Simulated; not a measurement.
Consider this model of liquid or glassy (it is in mid-quench) In₂₄O₃₈Ti. The frame is taken from the quench, at a set temperature of 1740 K (mean kinetic temperature of the ramp that ends there 1844 K), run with the CHGNet potential and a short-range wall. O atoms were pushed apart under 1.9 Å during the dynamics, to hinder bonds among them. The volume is set by the preparation, not predicted. It is a model cell: composition and starting density were chosen by hand, and all elements were melted together. Levels lie close to the Fermi energy in this frame, and no moments were tried. The stretch lasted under a few ps.

```xyz
63
Lattice="9.6175 0.0000 0.0000 0.0000 9.6175 0.0000 0.0000 0.0000 9.6175" Properties=species:S:1:pos:R:3 pbc="T T T"
In     7.1309     5.7287     6.9875
In     6.7074     6.6930     3.6471
In     8.9698     8.2906     6.7605
In     4.6145     3.8792     3.1986
In     2.8997     8.9179     4.1012
In     3.5802     9.3619     7.8388
In     8.9770     3.3906     9.6056
In     1.5358     6.1669     2.3677
In     1.5834     6.0962     8.4067
In     8.4110     3.4808     2.9921
In     1.0494     2.0415     7.2366
In     1.0310     9.2101     0.3870
In     7.2333     0.2960     9.4760
In     2.6203     3.2818     0.4023
In     8.1742     7.0303     0.7972
In     5.6602     3.3806     0.1667
In     4.0001     3.8113     6.8163
In     3.9497     6.5325     5.8946
In     0.4581     5.6600     5.3109
In     4.2203     0.2860     1.3344
In     4.8238     6.5625     0.1126
In     1.8114     2.4688     3.8863
In     8.7549     9.5748     3.5274
In     5.6701     0.5257     4.9049
O      0.6676     4.0682     4.1003
O      2.0026     0.4091     2.3988
O      2.4389     0.5499     9.3460
O      4.7781     9.5944     3.2161
O      9.0637     3.1790     6.8244
O      5.7805     4.6138     1.8374
O      0.7157     2.0936     0.9539
O      1.1076     4.2139     8.8869
O      3.0021     2.2638     7.9254
O      3.0767     6.9353     3.9760
O      7.5053     4.7691     9.2781
O      3.7568     3.0401     4.7750
O      5.1457     5.6124     4.5633
O      6.3144     7.6579     1.6758
O      0.8613     7.2587     0.5415
O      3.5341     7.8890     0.8066
O      0.0416     9.5997     7.8596
O      0.3461     7.9921     4.8178
O      2.6484     4.2079     2.4286
O      9.1580     5.5016     1.9770
O      6.5314     2.5734     4.5500
O      5.3684     0.5729     9.3364
O      2.3527     5.1131     6.6673
O      1.7290     0.9628     5.2141
O      4.2695     4.5834     9.0197
O      7.8553     8.0974     8.7303
O      4.0854     9.1329     5.9536
O      6.1599     3.7703     6.8674
O      2.4571     7.6917     7.2274
O      6.7367     0.9262     6.8079
O      7.9557     5.4615     5.0659
O      4.2336     2.4569     1.6161
O      9.2718     6.4098     7.3942
O      7.3928     2.0879     0.7769
O      8.5751     9.2533     1.4484
O      5.0768     6.6433     7.6267
O      7.0724     8.4550     4.4326
O      8.9836     1.8426     4.2944
Ti     7.3589     2.5102     6.2951
```

Method: PBE, scalar-relativistic without spin-orbit coupling (plane waves to 420 eV, PAW). Sampling: the zone centre alone; Fermi-Dirac width 0.1 eV; no spin polarisation. One k-point is coarse where levels lie close to the Fermi energy, as here: forces can move by some tenths of an eV/Å on a denser mesh.

Question: What static pressure (without the ions' kinetic part) does the frame have on this sampling and cutoff?

Answer: 4.04 GPa

Question: Give the DFT forces beside those of the CHGNet potential, and the mean absolute difference of the components.

Answer: 
```tsv
atom	Fx	Fy	Fz	Fx CHGNet	Fy CHGNet	Fz CHGNet
In1	-0.41	-0.47	1.87	-0.32	-0.44	1.52
In2	-1.03	-1.75	-1.22	-1.05	-1.49	-1.01
In3	-0.96	-0.93	-2.96	-1.12	-1.03	-3.02
In4	0.08	0.33	1.55	0.34	0.16	1.53
In5	-1.79	2.20	0.03	-1.65	1.96	0.06
In6	0.09	0.58	1.33	0.10	0.58	1.23
In7	-0.40	0.03	0.18	-0.28	-0.38	0.37
In8	1.25	-0.69	0.41	1.00	-0.71	0.46
In9	-0.13	2.15	-0.79	0.16	1.96	-0.54
In10	-0.17	0.36	0.98	0.02	0.31	1.16
In11	0.67	-2.19	-0.71	0.20	-2.08	-0.99
In12	-4.15	0.65	2.54	-4.03	0.71	2.35
In13	3.12	-1.52	-0.35	3.09	-1.28	-0.50
In14	-0.60	-1.40	0.85	-0.45	-1.38	0.87
In15	0.29	-1.17	0.33	0.08	-1.18	0.37
In16	3.03	-1.50	1.08	2.66	-1.59	0.94
In17	-0.09	-1.61	-0.23	0.00	-1.40	-0.34
In18	-2.07	2.08	0.54	-1.85	1.92	0.47
In19	-0.04	1.04	1.29	0.00	0.94	1.02
In20	-1.92	0.08	0.38	-2.10	0.01	0.38
In21	1.56	-0.31	0.88	1.33	-0.27	0.94
In22	1.20	-0.91	-1.33	0.90	-1.08	-1.17
In23	0.67	-1.16	0.04	0.45	-0.99	0.19
In24	0.73	0.22	0.76	0.82	0.35	0.76
O25	-1.28	1.31	-0.31	-1.41	1.61	-0.34
O26	0.26	-0.53	1.12	0.32	-0.33	0.96
O27	4.32	1.81	-1.40	4.22	1.90	-1.45
O28	-0.52	-0.42	0.72	-0.46	-0.26	0.84
O29	-1.25	-0.23	0.54	-0.70	-0.23	0.61
O30	2.06	1.85	-0.27	1.80	2.26	-0.53
O31	-0.17	1.01	-0.15	-0.27	1.17	-0.19
O32	0.41	-0.38	0.46	0.29	-0.22	0.34
O33	0.57	0.86	-1.04	0.63	0.93	-0.84
O34	-1.80	-1.04	-1.02	-1.96	-0.82	-1.11
O35	-0.82	1.08	-1.05	-0.64	1.09	-0.92
O36	-0.72	-0.81	1.59	-0.91	-0.72	1.67
O37	1.32	-0.34	-0.16	1.31	-0.58	-0.17
O38	0.10	-1.71	-0.38	0.10	-1.74	-0.40
O39	-0.20	-2.55	0.28	-0.25	-2.44	0.18
O40	-0.64	0.19	0.04	-0.56	-0.11	-0.06
O41	2.50	5.33	2.75	2.85	5.56	2.71
O42	-0.48	-0.32	-0.30	-0.49	-0.50	-0.20
O43	-1.34	1.38	-1.18	-1.46	1.39	-1.08
O44	-0.83	-0.65	0.68	-0.42	-0.56	0.54
O45	0.39	-0.27	-0.34	0.44	-0.47	-0.38
O46	-3.29	0.28	-2.01	-3.41	0.25	-1.93
O47	0.14	-0.05	-1.48	0.23	-0.05	-1.52
O48	-0.12	-0.33	1.41	0.23	-0.57	1.59
O49	-1.89	0.25	-0.48	-1.86	0.14	-0.48
O50	-1.32	-0.25	-1.32	-1.20	-0.63	-1.12
O51	1.60	0.01	-2.02	1.58	-0.01	-1.72
O52	-0.54	0.23	1.10	-0.54	0.63	1.02
O53	-0.43	-0.81	0.87	-0.47	-0.83	0.76
O54	0.57	-0.04	0.26	0.25	-0.32	0.08
O55	-0.37	0.36	-0.74	-0.20	0.20	-0.48
O56	0.10	-1.15	-1.47	0.08	-1.10	-1.52
O57	0.40	-2.11	-1.02	0.14	-2.12	-0.83
O58	-0.16	2.18	0.06	-0.06	1.88	0.29
O59	1.21	-0.69	0.59	1.24	-0.49	0.74
O60	2.32	-0.03	-0.38	2.20	-0.01	-0.16
O61	1.03	2.58	1.45	1.06	2.23	1.09
O62	-0.36	-0.32	-0.61	-0.43	-0.14	-0.79
Ti63	0.32	0.25	-2.24	0.42	0.44	-2.25
```
(forces in eV/Å)
Mean absolute difference 0.140 eV/Å against an r.m.s. DFT component of 1.30 eV/Å.
